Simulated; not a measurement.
Start from KNbO3 (space group P4mm, No. 99; a = 3.9750 Å, c = 4.1102 Å).

Levels (PAW, earlier PAW set): r2SCAN (500 eV, spin-orbit coupling left out); HSE06 (420 eV, without spin-orbit coupling).

Its gap is 2.01 eV with r2SCAN and 2.91 eV with HSE06.

Now apply this change: the cell is scaled by 0.9760 in all directions, atoms relaxed at fixed cell.

With r2SCAN the gap becomes 2.16 eV.

**Question.** If the HSE06 correction stayed the same, what would the HSE06 gap be, and what does the HSE06 run give?

**Answer.** A rigid correction of +0.90 eV gives 3.06 eV. The HSE06 run gives 3.07 eV, so the two effects roughly add.

Single points use the geometry relaxed with r2SCAN. HSE06 was sampled on its mesh, a few special points and the semilocal edge points, so its gap is an upper bound. The cells carry an imposed strain or load. Stability against distortions was not tested. This is not the structure that KNbO3 has at room temperature and ambient pressure.
